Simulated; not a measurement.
Start of a relaxation of (Ti,Zr)O2 alloy cell TiZrO4 (rutile start), prepared with a machine-learned potential:

```yaml
crystal:
  lattice:
    - [4.79693, 4.79693, 0.00000]
    - [-4.79071, 4.79071, 0.00000]
    - [0.00000, 0.00000, 6.25752]
  atoms:
    - { symbol: Zr, position: [0.00000, 0.00000, 0.99659] }
    - { symbol: Ti, position: [0.00000, 0.00000, 0.48910] }
    - { symbol: Zr, position: [0.50000, 0.50000, 0.00581] }
    - { symbol: Zr, position: [0.50000, 0.50000, 0.49908] }
    - { symbol: Ti, position: [0.50000, 0.00000, 0.24790] }
    - { symbol: Zr, position: [0.50000, 0.00000, 0.74241] }
    - { symbol: Ti, position: [0.00000, 0.50000, 0.25388] }
    - { symbol: Ti, position: [0.00000, 0.50000, 0.74516] }
    - { symbol: O, position: [0.30883, 0.00000, 0.01462] }
    - { symbol: O, position: [0.29701, 0.00000, 0.48582] }
    - { symbol: O, position: [0.81652, 0.50000, 0.00134] }
    - { symbol: O, position: [0.81434, 0.50000, 0.50090] }
    - { symbol: O, position: [0.50000, 0.29036, 0.25239] }
    - { symbol: O, position: [0.50000, 0.30312, 0.75265] }
    - { symbol: O, position: [0.00000, 0.79783, 0.26548] }
    - { symbol: O, position: [0.00000, 0.79927, 0.73683] }
    - { symbol: O, position: [0.50000, 0.70964, 0.25239] }
    - { symbol: O, position: [0.50000, 0.69688, 0.75265] }
    - { symbol: O, position: [0.00000, 0.20217, 0.26548] }
    - { symbol: O, position: [0.00000, 0.20073, 0.73683] }
    - { symbol: O, position: [0.69116, 0.00000, 0.01462] }
    - { symbol: O, position: [0.70299, 0.00000, 0.48582] }
    - { symbol: O, position: [0.18348, 0.50000, 0.00134] }
    - { symbol: O, position: [0.18566, 0.50000, 0.50090] }
```

The numbers are results of PBE (plane waves to 420 eV, PAW), not measurements. No spin–orbit coupling; the runs are not spin-polarised. Its k-point mesh 4×4×4, Fermi–Dirac width 0.01 eV.

Held fixed: nothing of the cell; free forces relaxed under 0.03 eV/Å.

Question: What does it relax into, and how much energy is released?

Answer: The energy falls by 0.165 eV, and the end has space group Pmm2, which the start had and the run cannot lower.

```yaml
crystal:
  lattice:
    - [4.79879, 4.79879, 0.00000]
    - [-4.75558, 4.75558, 0.00000]
    - [0.00000, 0.00000, 6.28134]
  atoms:
    - { symbol: Zr, position: [0.00000, 0.00000, 0.99387] }
    - { symbol: Ti, position: [0.00000, 0.00000, 0.48776] }
    - { symbol: Zr, position: [0.50000, 0.50000, 0.00753] }
    - { symbol: Zr, position: [0.50000, 0.50000, 0.50175] }
    - { symbol: Ti, position: [0.50000, 0.00000, 0.25448] }
    - { symbol: Zr, position: [0.50000, 0.00000, 0.74903] }
    - { symbol: Ti, position: [0.00000, 0.50000, 0.22524] }
    - { symbol: Ti, position: [0.00000, 0.50000, 0.71684] }
    - { symbol: O, position: [0.30848, 0.00000, 0.01647] }
    - { symbol: O, position: [0.30244, 0.00000, 0.48807] }
    - { symbol: O, position: [0.81376, 0.50000, 0.00899] }
    - { symbol: O, position: [0.81225, 0.50000, 0.50582] }
    - { symbol: O, position: [0.50000, 0.29578, 0.25488] }
    - { symbol: O, position: [0.50000, 0.30491, 0.75506] }
    - { symbol: O, position: [0.00000, 0.80071, 0.26537] }
    - { symbol: O, position: [0.00000, 0.80178, 0.73710] }
    - { symbol: O, position: [0.50000, 0.70422, 0.25488] }
    - { symbol: O, position: [0.50000, 0.69509, 0.75506] }
    - { symbol: O, position: [0.00000, 0.19929, 0.26537] }
    - { symbol: O, position: [0.00000, 0.19822, 0.73710] }
    - { symbol: O, position: [0.69152, 0.00000, 0.01647] }
    - { symbol: O, position: [0.69756, 0.00000, 0.48807] }
    - { symbol: O, position: [0.18624, 0.50000, 0.00899] }
    - { symbol: O, position: [0.18775, 0.50000, 0.50582] }
```
